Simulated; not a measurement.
**How the dielectric constant ε0 (ions relaxed) of antifluorite K2S moves with the method**

No measured value is used here.

```json
[
 {"level (code)": "LDA", "value": "5.78", "cell (Å³/atom)": "30.98"},
 {"level (code)": "PBE", "value": "6.38", "cell (Å³/atom)": "34.62"},
 {"level (code)": "PBEsol", "value": "6.15", "cell (Å³/atom)": "32.91"}
]
```

Each level is taken at its own relaxed cell. The program's density-functional and Hartree–Fock values are scalar-relativistic unless marked +SOC, with PAW data made under PBE.

The program is a quantum-chemistry and plane-wave code.
